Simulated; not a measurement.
Hg (R-3m, No. 166) was calculated with LDA (PAW).

Input file:

Input:
```yaml
crystal:
  lattice:
    - [2.3556675824, -1.7576502459, -0.0540013415]
    - [2.3556675824, 1.7576502459, -0.0540013415]
    - [1.1078771231, 0.0, 2.7228713835]
  atoms:
    - { symbol: Hg, position: [0.0, 0.0, 0.0] }
basis:
  ecutwfc: 520
  ecutrho_ratio: 4
  xc_grid: 2
kpoints:
  mp_grid: { grid: [20, 20, 20] }
hamiltonian:
  xc: lda
  dispersion: none
  pseudopotentials: { kind: paw }
scf:
  occupations: { method: fermi_dirac, width: 0.05 }
  convergence: { dr2_threshold: 0.0000000001 }
output:
  forces: false
  stress: true
  eigenvalues: true
```

The run printed, among other lines:

```
Crystal: 1 atoms, lattice volume = 22.758 Å³
Basis set: ecut = 520 eV, 643 PW (Γ), exchange–correlation on 48×48×48 points (8 copies of the dense FFT grid, shifted against one another)
Bands: 14, of which v1, the nominal top of the filled ones, is band 10 counted from 1 (9 counted from 0)
Symmetry: 12 space group operations
Space group: R-3m (ITA 166), of the structure as read, at distance tolerance 2.8e-5 Å
k-points: 781 of 8000
Functional: x = slater, c = lda
SCF iter   1: F=—  HF=-13522.435678 eV  |F-HF|=—  |Δ(HF+E_count)|=         —  Δρ=5.05e-3  dr2=3.71e-3
SCF iter   2: F=—  HF=-13522.434956 eV  |F-HF|=—  |Δ(HF+E_count)|=   7.22e-4  Δρ=2.38e-3  dr2=6.14e-4
  ...
SCF iter   5: F=—  HF=-13522.434758 eV  |F-HF|=—  |Δ(HF+E_count)|=   3.74e-6  Δρ=3.47e-6  dr2=2.52e-9
SCF iter   6: F=-13522.434758 eV  HF=-13522.434758 eV  |F-HF|=1.27e-11  |Δ(HF+E_count)|=  6.49e-10  Δρ=3.67e-7  dr2=2.82e-11
SCF 1 converged in 6 iterations: F = -13522.434758 eV  dr2 = 2.82e-11
SCF converged after 6 iterations
Free energy (F): -13522.434758 eV
Internal energy: -13522.432946 eV  (E = F + TS)
E sigma→0 (E₀):  -13522.433852 eV
Fermi energy:    15.257570 eV
--- Stress (GPa, compression-positive) ---
        0.012234      -0.000000       0.001596
       -0.000000       0.008682       0.000000
        0.001596       0.000000       0.009399
  P = ⅓ Tr σ = 0.0101 GPa (0.101 kbar)
```

The PAW data were made under PBE.

Note: the relaxation could not lower the start's symmetry, so the cell can be a saddle point above a distorted one.

The program is an electronic-structure code.
